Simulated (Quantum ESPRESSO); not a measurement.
# Several settings converged on PtS2 (P3m1, 3 atoms in the cell)

```yaml
crystal:
  lattice:
    - [1.76115, -3.05040, 0.00000]
    - [1.76115, 3.05040, 0.00000]
    - [0.00000, 0.00000, 5.01480]
  atoms:
    - { symbol: Pt, position: [0.00000, 0.00000, 0.00997] }
    - { symbol: S, position: [0.33333, 0.66667, 0.23000] }
    - { symbol: S, position: [0.66667, 0.33333, 0.77000] }
```

Base method: PBE, PSlibrary PAW (PBE) pseudopotentials (plane waves; Quantum ESPRESSO 7.5).

Base settings: ecutwfc = 45 Ry; ecutrho = 450 Ry; occupations = smearing; smearing = fermi-dirac; degauss = 0.0036749 Ry; potentials = {Pt: Pt.pbe-n-kjpaw_psl.1.0.0.UPF, S: S.pbe-n-kjpaw_psl.1.0.0.UPF}; K_POINTS = automatic 3 3 2 0 0 0; conv_thr = 1e-11 Ry.

The count of work is k-points × plane waves × bands × iterations; it is no time. Core times come from one kind of shared machine, to one figure; runs under 30 s give none.

**The cutoff for other potential files**

Level: DFT, PBE, plane waves, SSSP 1.1.2 efficiency (PBE) pseudopotentials.

In this ladder: pseudopotentials = {Pt: pt_pbe_v1.4.uspp.F.UPF, S: s_pbe_v1.4.uspp.F.UPF}. Moved along: ecutrho.

The mesh stays at the base's, so the ladder's end is converged at best in this setting alone.

Only quantities that move along the ladder and can be compared are tabulated; the gap is left out on so coarse a mesh.

```tsv
ecutwfc	free energy less the last step's (meV/atom)	pressure (GPa)	largest difference of a force vector from the last step's (eV/Å)	count of work / last
18 Ry	4201.78	-147.18	0.054	0.11
22 Ry	925.70	-37.38	0.074	0.14
28 Ry	58.10	8.25	0.006	0.19
34 Ry	18.08	12.67	0.003	0.28
40 Ry	12.73	12.38	0.002	0.35
60 Ry	3.90	12.57	0.000	0.64
80 Ry	0.00	12.67	0.000	1.0
```

Coarsest ecutwfc that holds the pressure within 0.5 GPa of the last step, with all finer ones: 34 Ry, at 0.28 of the last step's count of work; the step before is off by 4.4 GPa.

Coarsest ecutwfc that holds the forces within 0.005 eV/Å of the last step, with all finer ones: 34 Ry, at 0.28 of the last step's count of work; the step before is off by 0.006 eV/Å.

Coarsest ecutwfc that holds the free energy within 5 meV/atom: not settled: the last two steps still differ by 3.9 meV/atom, over half the tolerance, so the ladder does not show it.

At the lowest cutoff the pressure lies 160 GPa under the last step's, the usual sign of Pulay stress in an incomplete plane-wave basis.

**The density cutoff**

The second cell is the first with its lattice scaled by 0.98.

The mesh stays at the base's, so the ladder's end is converged at best in this setting alone.

Only quantities that move along the ladder and can be compared are tabulated; the gap is left out on so coarse a mesh.

| ecutrho | free energy less the last step's (meV/atom) | energy of the compressed cell less the first (meV/atom) | pressure (GPa) | largest difference of a force vector from the last step's (eV/Å) | core time / last (rough) |
|---|---|---|---|---|---|
| 90 Ry | -12.55 | 132.15 | 14.67 | 0.013 | – |
| 135 Ry | -6.63 | 132.93 | 13.98 | 0.034 | – |
| 180 Ry | -0.96 | 132.22 | 13.83 | 0.001 | 0.4 |
| 270 Ry | -0.02 | 132.25 | 13.77 | 0.000 | 0.5 |
| 450 Ry | -0.01 | 132.25 | 13.77 | 0.000 | 0.5 |
| 720 Ry | 0.00 | 132.24 | 13.77 | 0.000 | 1 |

Coarsest ecutrho that holds the free energy within 2 meV/atom of the last step, with all finer ones: 180 Ry, at about 0.4 of the last step's time; the step before is off by 6.6 meV/atom.

Coarsest ecutrho that holds the forces within 0.005 eV/Å of the last step, with all finer ones: 180 Ry, at about 0.4 of the last step's time; the step before is off by 0.034 eV/Å.

Coarsest ecutrho that holds the pressure within 0.05 GPa of the last step, with all finer ones: 270 Ry; the step before is off by 0.06 GPa.

The energy difference between the two cells stays within 1 meV/atom of the last step's from 90 Ry on, the total only from 180 Ry on: much of the error is common to both cells and cancels.

On the base run: the starting cell has typed, rounded lattice constants, without a prior relaxation at this level. Its lattice was rescaled by up to half a per cent. One atom was moved a little off its site on purpose. In the base run, with a pressure of about 14 GPa the cell is away from its equilibrium volume at this level. In the base run, forces exceed 1 eV/Å.
